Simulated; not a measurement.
We consider Hg (R-3m, No. 166), described by r²SCAN (plane waves, PAW).

Settings: plane-wave cutoff 560 eV, 20×20×20 k mesh, Fermi–Dirac smearing 0.05 eV, scalar-relativistic PAW data made under PBE.

Properties against volume:

Shape and atoms are relaxed at each volume. The steps in c and a are uneven, since the cell's shape is soft and small leftover stresses or mesh errors shift it: read the overall trend, not single steps.

| V (Å³/atom) | P (GPa) | c (Å) | a (Å) |
|---|---|---|---|
| 25.891 | 0.82 | 6.224 | 3.796 |
| 26.431 | 0.40 | 6.095 | 3.876 |
| 26.970 | 0.00 | 6.001 | 3.946 |
| 27.510 | -0.42 | 5.970 | 3.995 |
| 28.049 | -0.72 | 5.763 | 4.106 |

Note: the relaxation could not lower the start's symmetry, so the cell can be a saddle point above a distorted one.

The program is an electronic-structure code.
